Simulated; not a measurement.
## Ag: response to strain

Take Ag in the fcc (Cu type) structure (space group Fm-3m, No. 225; a = 4.148 Å; relaxed with 0.1 eV smearing) as the base. Axes: x, y, z lie along the cube axes.

Strains are applied to the cell and any free atomic positions relax.

Level of theory: PBE (PAW; 420 eV plane waves; no spin-orbit coupling).

Notes on the quantities. energy relative to the base: free energy F.

| uniaxial strain ε_zz (%) | energy relative to the base (meV/atom) |
|---|---|
| 0 | 0.0 |
| 0.5 | 0.2 |
| 1 | ? |
| 1.5 | 1.3 |
| 2 | 2.3 |
| 2.5 | 3.6 |
| 3 | 5.2 |

Problem. Fit ΔE = Aε² + Bε³ (ε in %) to the rows shown and predict the withheld row.

Solution. Least squares on the printed values gives A = 0.576 and B = 0.00057 meV/atom (largest residual 0.1 meV/atom); this predicts 0.6 meV/atom, and the run gives 0.6 meV/atom, in agreement.

Whether these cells are dynamically stable was not tested.
